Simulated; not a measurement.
The parent structure is Ga2O3 (space group C2/m, No. 12; a = 12.4560 Å, b = 3.0833 Å, c = 5.8773 Å, α = γ = 90.00°, β = 103.70°).

(Cell as relaxed with PBE.)

Levels (PAW, earlier PAW set): PBE (420 eV, no spin-orbit coupling); r2SCAN (500 eV, scalar-relativistic without spin-orbit coupling).

Each level relaxes its own structure.

```
base                  PBE    r2SCAN
---------------  --------  --------
volume per atom  10.96 Å³  10.50 Å³
band gap          2.01 eV   3.03 eV
```

Modification: a hydrostatic pressure of 2.1 GPa.

```
quantity                           PBE      r2SCAN
-----------------------------  -------  ----------
smallest direct gap            2.14 eV  (withheld)
shortest interatomic distance  1.852 Å  (withheld)
```

Problem. Given the PBE results, estimate those of r2SCAN.

Solution. 
- smallest direct gap, r2SCAN: 3.16 eV
- shortest interatomic distance, r2SCAN: 1.828 Å

PBE's smallest direct gap lies 1.02 eV below r2SCAN's; PBE's shortest interatomic distance lies 0.024 Å above r2SCAN's (1.3 %). Neither level is exact; r2SCAN is the comparison here, not a measurement.

Load acts through the strain it causes; cell and atoms are relaxed under it. Whether these cells are dynamically stable was not tested.
